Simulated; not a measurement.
The reference is Cu₃N (space group Pm-3m, No. 221; a = 3.7648 Å).

One thing is altered: every N is replaced by As, then cell and atoms are relaxed.

Levels (PAW, earlier PAW set): PBEsol (420 eV, without spin-orbit coupling); HSE06 (420 eV, spin-orbit coupling left out); PBEsol+SOC (420 eV, noncollinear with spin-orbit coupling).

One geometry, relaxed with PBEsol, under each level:

```tsv
level	band gap	lowest conduction level above the VBM at special points	pressure
PBEsol	0.69 eV	M 0.69 eV; R 1.11 eV; Γ 1.74 eV	0.00 GPa
HSE06	___	___	–
PBEsol+SOC	0.68 eV	M 0.68 eV; R 1.09 eV; Γ 1.74 eV; X 1.79 eV	-0.01 GPa
```

### Question
Give the withheld HSE06 results.

### Answer

- HSE06, band gap: 1.51 eV
- HSE06, lowest conduction level above the VBM at special points: M 1.51 eV; R 2.05 eV; Γ 2.77 eV

Single points use the geometry relaxed with PBEsol. HSE06 was sampled on its mesh, a few special points and the semilocal edge points, so its gap is an upper bound. Differences between runs with and without spin-orbit coupling are approximate. Whether these cells are dynamically stable was not tested. For Cu3As in this form, whether it has been made was not checked. The runs without spin-orbit coupling are not spin-polarised.
